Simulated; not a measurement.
```
CrB2
1.0
    2.95861     0.00000     0.00000
   -1.47931     2.56224    -0.06431
    0.00000    -0.07339     2.92381
Cr B
1 2
Direct
  0.00000   0.00000   0.00000
  0.66654   0.33308   0.49998
  0.33346   0.66692   0.50002
```

Spin-polarised, with starting moments of sign Cr+ B0 B0.

Level of theory: Kohn–Sham DFT with the PBEsol functional, run with PAW and 420 eV plane waves, spin-orbit coupling left out. k-mesh 22×22×20 (Γ-centred); smearing 0.1 eV (Fermi–Dirac).

**Question.** Estimate the pressure (mean of the normal stresses, compression positive).

**Answer.** 0.8 GPa.

**Question.** Estimate the largest site moment.

**Answer.** 0.55 μB.

Other magnetic orders, which the real material may have, were not ruled out. The cells carry an imposed strain or load. No phonon test of stability was made. The cell was made from CrB₂ (space group P6/mmm, No. 191; ferromagnetic) by this change: tensor shear ε_yz = −2.51 %.
